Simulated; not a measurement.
A structure of (Ti,Mo)Si2 alloy cell MoTi7Si16 (TiSi2 (C54) type start) off equilibrium:

```
CELL_PARAMETERS angstrom
     -4.84162     4.05873    -4.31072
      4.84162     4.05873     4.31072
      4.84162     4.05873    -4.31072
ATOMIC_POSITIONS crystal
  Ti 0.75000 0.00000 0.25000
  Ti 0.99898 0.50000 0.50103
  Mo 0.25000 0.00000 0.75000
  Ti 0.50103 0.50000 0.99897
  Ti 0.87040 0.49464 0.13001
  Ti 0.12465 0.00040 0.37000
  Ti 0.37535 0.50535 0.62425
  Ti 0.62960 0.99959 0.87575
  Si 0.09509 0.34509 0.25000
  Si 0.34351 0.84794 0.49539
  Si 0.58332 0.33331 0.74998
  Si 0.84334 0.83890 0.00461
  Si 0.40491 0.65491 0.25000
  Si 0.65666 0.15205 0.50444
  Si 0.91668 0.66669 0.75002
  Si 0.15649 0.16110 0.99557
  Si 0.78252 0.65698 0.37800
  Si 0.03016 0.15382 0.62361
  Si 0.27743 0.65377 0.87639
  Si 0.53498 0.16052 0.12199
  Si 0.46984 0.34624 0.37633
  Si 0.71748 0.83948 0.62554
  Si 0.96502 0.34302 0.87446
  Si 0.22257 0.84618 0.12366
```

Calculation: PBE (plane waves to 420 eV, PAW). Spin–orbit coupling is left out; the runs are not spin-polarised. Its k-point mesh 5×5×5, Fermi–Dirac width 0.05 eV.

**Question.** What forces act on the atoms (eV/Å, in the order given), and what is the pressure?

**Answer.** 
```json
[
 {"atom": "Ti1", "Fx": "0.000", "Fy": "0.000", "Fz": "0.000"},
 {"atom": "Ti2", "Fx": "-0.154", "Fy": "0.000", "Fz": "0.000"},
 {"atom": "Mo3", "Fx": "0.000", "Fy": "0.000", "Fz": "0.000"},
 {"atom": "Ti4", "Fx": "0.154", "Fy": "0.000", "Fz": "0.000"},
 {"atom": "Ti5", "Fx": "-0.203", "Fy": "0.060", "Fz": "0.078"},
 {"atom": "Ti6", "Fx": "0.203", "Fy": "0.060", "Fz": "-0.078"},
 {"atom": "Ti7", "Fx": "-0.203", "Fy": "-0.060", "Fz": "-0.078"},
 {"atom": "Ti8", "Fx": "0.203", "Fy": "-0.060", "Fz": "0.078"},
 {"atom": "Si9", "Fx": "0.000", "Fy": "-0.457", "Fz": "0.000"},
 {"atom": "Si10", "Fx": "-0.022", "Fy": "-0.427", "Fz": "-0.110"},
 {"atom": "Si11", "Fx": "0.001", "Fy": "0.057", "Fz": "0.000"},
 {"atom": "Si12", "Fx": "0.022", "Fy": "-0.427", "Fz": "0.110"},
 {"atom": "Si13", "Fx": "0.000", "Fy": "0.457", "Fz": "0.000"},
 {"atom": "Si14", "Fx": "-0.022", "Fy": "0.427", "Fz": "0.110"},
 {"atom": "Si15", "Fx": "-0.001", "Fy": "-0.057", "Fz": "0.000"},
 {"atom": "Si16", "Fx": "0.022", "Fy": "0.427", "Fz": "-0.110"},
 {"atom": "Si17", "Fx": "-0.025", "Fy": "0.288", "Fz": "0.037"},
 {"atom": "Si18", "Fx": "0.118", "Fy": "0.332", "Fz": "-0.096"},
 {"atom": "Si19", "Fx": "-0.118", "Fy": "0.332", "Fz": "0.096"},
 {"atom": "Si20", "Fx": "0.025", "Fy": "0.288", "Fz": "-0.037"},
 {"atom": "Si21", "Fx": "-0.118", "Fy": "-0.332", "Fz": "-0.096"},
 {"atom": "Si22", "Fx": "0.025", "Fy": "-0.288", "Fz": "0.037"},
 {"atom": "Si23", "Fx": "-0.025", "Fy": "-0.288", "Fz": "-0.037"},
 {"atom": "Si24", "Fx": "0.118", "Fy": "-0.332", "Fz": "0.096"}
]
```

Pressure: -0.51 GPa.
